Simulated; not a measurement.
AlCl3 (C2/m, No. 12) was calculated with r²SCAN+rVV10 (PAW).

Input file:

Input:
```yaml
crystal:
  lattice:
    - [5.0920719396, 2.9420298094, 0.0000416535]
    - [5.0920719396, -2.9420298094, -0.0000416535]
    - [0.0, -1.9156660126, -5.7702554862]
  atoms:
    - { symbol: Al, position: [0.8334663546, 0.8334663546, 0.0] }
    - { symbol: Al, position: [0.1665336454, 0.1665336454, 0.0] }
    - { symbol: Cl, position: [0.7834497533, 0.2165502467, 0.7706251873] }
    - { symbol: Cl, position: [0.2165502467, 0.7834497533, 0.2293748127] }
    - { symbol: Cl, position: [0.4259957355, 0.9304445332, 0.772702224] }
    - { symbol: Cl, position: [0.9304445332, 0.4259957355, 0.227297776] }
    - { symbol: Cl, position: [0.5740042645, 0.0695554668, 0.227297776] }
    - { symbol: Cl, position: [0.0695554668, 0.5740042645, 0.772702224] }
basis:
  ecutwfc: 560
  ecutrho_ratio: 4
  xc_grid: 3
kpoints:
  mp_grid: { grid: [8, 8, 6] }
hamiltonian:
  xc: r2scan
  dispersion: rvv10
  pseudopotentials: { kind: paw }
scf:
  occupations: { method: fermi_dirac, width: 0.01 }
output:
  forces: true
  stress: true
  eigenvalues: true
relax:
  f_tol: 0.004
  escape_saddle: false
  max_steps: 80
  cell: { stress_tol: 0.02, fix: [volume] }
```

Excerpt of the program's output:

```
Relaxation: its limit of steps is 80 (relax.max_steps)
Crystal: 8 atoms, lattice volume = 172.888 Å³
Basis set: ecut = 560 eV, 5211 PW (Γ), exchange–correlation on 144×144×144 points (27 copies of the dense FFT grid, shifted against one another)
Bands: 32, of which v1, the nominal top of the filled ones, is band 24 counted from 1 (23 counted from 0)
Symmetry: 4 space group operations
Space group: C2/m (ITA 12), of the structure as read, at distance tolerance 5.6e-5 Å
k-points: 114 of 384
Functional: x = r2scan, c = r2scan + rvv10(b = 11.95, C = 0.0093); τ floored in thin density (d = 2e-4 eV/Å³)
SCF iter   1: F=—  HF=-7591.368185 eV  |F-HF|=—  |Δ(HF+E_count)|=         —  Δρ=5.21e-3  dr2=4.92e-2  dr2_τ=6.45e-2
SCF iter   2: F=—  HF=-7591.537767 eV  |F-HF|=—  |Δ(HF+E_count)|=   1.70e-1  Δρ=3.22e-3  dr2=1.72e-2  dr2_τ=3.39e-4
  ...
SCF 1 converged in 6 iterations: F = -7591.533602 eV  dr2 = 5.11e-8
Crystal: 8 atoms, lattice volume = 172.888 Å³
Basis set: ecut = 560 eV, 5207 PW (Γ), exchange–correlation on 144×144×144 points (27 copies of the dense FFT grid, shifted against one another)
Initial density: handed on by an earlier stage of this run
SCF 2 converged in 5 iterations: F = -7591.543263 eV  dr2 = 1.80e-7
Crystal: 8 atoms, lattice volume = 172.888 Å³
SCF 3 converged in 5 iterations: F = -7591.543789 eV  dr2 = 1.63e-8
Crystal: 8 atoms, lattice volume = 172.888 Å³
SCF 4 converged in 5 iterations: F = -7591.543855 eV  dr2 = 4.40e-10
Crystal: 8 atoms, lattice volume = 172.888 Å³
SCF iter   4: F=—  HF=-7591.543854 eV  |F-HF|=—  |Δ(HF+E_count)|=   5.78e-9  Δρ=1.16e-7  dr2=1.69e-11  dr2_τ=2.43e-12
SCF iter   5: F=-7591.543854 eV  HF=-7591.543854 eV  |F-HF|=2.73e-12  |Δ(HF+E_count)|=  4.55e-12  Δρ=4.26e-8  dr2=2.29e-12  dr2_τ=2.72e-13
SCF 5 converged in 5 iterations: F = -7591.543854 eV  dr2 = 2.29e-12
SCF converged after 5 iterations
Free energy (F): -7591.543854 eV
Internal energy: -7591.543854 eV  (E = F + TS)
E sigma→0 (E₀):  -7591.543854 eV
Fermi energy:    4.938582 eV
--- Forces (eV/Å), atoms counted from 1 ---
  atom   1  Al    -0.00066859     0.00000000     0.00000000
  atom   2  Al     0.00066859     0.00000000     0.00000000
  atom   3  Cl     0.00000000    -0.00015617     0.00002363
  atom   4  Cl     0.00000000     0.00015617    -0.00002363
  atom   5  Cl     0.00010053     0.00017880     0.00002487
  atom   6  Cl     0.00010053    -0.00017880    -0.00002487
  atom   7  Cl    -0.00010053    -0.00017880    -0.00002487
  atom   8  Cl    -0.00010053     0.00017880     0.00002487
--- Stress (GPa, compression-positive) ---
        0.440195       0.000000       0.000000
        0.000000       0.442952       0.001347
        0.000000       0.001345       0.446268
  P = ⅓ Tr σ = 0.4431 GPa (4.431 kbar)
```

The cell is one volume of an energy–volume scan, off the minimum.

The PAW data were made under PBE.

The program is a code for electronic structure.
